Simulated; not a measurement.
Consider Mg2Sn (space group Fm-3m, No. 225; a = 6.818 Å; relaxed with 0.1 eV smearing). Axes: x, y, z lie along the cube axes.

Calculations: DFT with PBE, PAW potentials and a 420 eV plane-wave cutoff, no SOC.

Before the change:

```
Quantity                         Value
-----------------------------  -------
Shortest interatomic distance  2.952 Å
```

It is then changed as follows: biaxial strain +2.65 %, plane normal [001], relaxed out of plane (Cartesian); in-plane vectors clamped, the third vector and the atoms free.

### Question
Predict the new in-plane stress and shortest interatomic distance.

### Answer
The mean in-plane stress (compression positive) comes out as -1.8 GPa; the shortest interatomic distance grows by 0.0335 Å, from 2.952 Å to 2.986 Å.

Stability against distortions was not tested.
